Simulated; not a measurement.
# HfN: energy against volume

HfN (rock salt, Fm-3m, 11.152 Å³/atom at rest, cube axes along x, y and z) under an equal strain ε along all three axes. LDA in a plane-wave DFT program (PAW, default set), 420 eV, 22×22×22 Γ-centred mesh, Fermi-Dirac smearing 0.10 eV; ions are relaxed within the symmetry of each cell.

Here V stands for volume and E for E less E0.

| volume (Å³/atom) | E less E0 (meV/atom) | pressure (GPa) |
|---|---|---|
| 10.496 | 40.00 | 20.78 |
| 10.657 | 22.05 | 15.05 |
| 10.820 | 9.59 | 9.69 |
| 10.985 | 2.31 | 4.68 |
| 11.152 | 0.00 | 0.00 |
| 11.320 | 2.40 | -4.37 |
| 11.490 | 9.30 | -8.44 |
| 11.661 | 20.48 | -12.23 |
| 11.834 | 35.72 | -15.76 |
| 12.186 | ? | ? |

Task: Using the third-order Birch-Murnaghan form, a cubic in V^(-2/3), estimate the missing E at V = 12.186 from the other rows, showing the fit.

Result: With u = V^(-2/3) - 0.200, the rows have u = 0.008602, 0.006495, 0.004416, 0.002364, 0.000339, -0.001648, -0.003610, -0.005534, -0.007434. Least squares gives E = 0.066 - 447.38·u + 587952·u² + 413951·u³. Residuals (row less fit): 0.014, -0.026, -0.002, 0.010, 0.018, 0.002, -0.024, 0.002, 0.005; standard error 0.020 (degrees of freedom: 5). Its minimum lies at u = 0.000380, so V0 = (0.200380)^(-3/2) = 11.15. There d²E/du² = 1177000, so B0 = (4/9) × 11.15^(-7/3) × 1177000 × 0.160218 = 302 GPa (the last factor turns the table's units into GPa). At the withheld row, u = -0.011161, so E = 0.066 - 447.38 × (-0.011161) + 587952 × (-0.011161)² + 413951 × (-0.011161)³ = 77.724 meV/atom. The calculation gives 77.63 meV/atom, 0.094 meV/atom below the prediction (0.1 % of the range of E, this row included). The row lies outside the fitted rows, so this is an extrapolation. From the scatter of the fitted rows alone, a prediction at this place has a standard error of 0.079 meV/atom, so the miss is 1.2 times that.

In a metal these values are sensitive to mesh and smearing; energies are taken to zero smearing, stresses follow the free energy. Other structures, which can take over under pressure, weren't tried. Rows are the converged runs of the series near zero and its far end; series whose fitted rows scatter by over a few per cent of the range, as at a crossing or softening among them, aren't shown in this form.
